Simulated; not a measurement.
Band offset of CdSe/CdTe (001) on CdSe by the potential line-up, from a (001) superlattice of 6 double layers of CdSe and 6 of CdTe (both in the zinc blende type), in-plane lattice that of CdSe strained by -1 %; the cell holds Cd12Se6Te6 (CdSe held in this type, which need not be the stable form). Offsets are the edge of CdTe less that of CdSe.

Methods: PBE (plane waves to 420 eV, PAW); HSE06 (plane waves to 420 eV, PAW). Geometries and values that name no level are of the first. Spin–orbit coupling is left out; with elements this heavy it can move edges by tenths of an eV. Its k-point mesh 6×6×1, Fermi–Dirac width 0.01 eV. HSE06 ran on meshes of its own (5×5×3); its edges and gaps are taken over the mesh and over extra points off it, mostly where PBE has its edges.

```json
[
 {"quantity (eV)": "valence edge over the bulk's mean potential (HSE06)", "CdSe": "-0.157", "CdTe": "-0.007"},
 {"quantity (eV)": "conduction edge over the same (HSE06)", "CdSe": "1.244", "CdTe": "1.264"}
]
```

In the superlattice the mean electrostatic potential energy in CdTe lies +0.644 eV against that in CdSe (PBE).

Work out the offsets and the type of alignment.

Valence: -0.007 − (-0.157) + (+0.644) = +0.79 eV. Conduction: 1.264 − (1.244) + (+0.644) = +0.66 eV. The junction is type II (staggered).
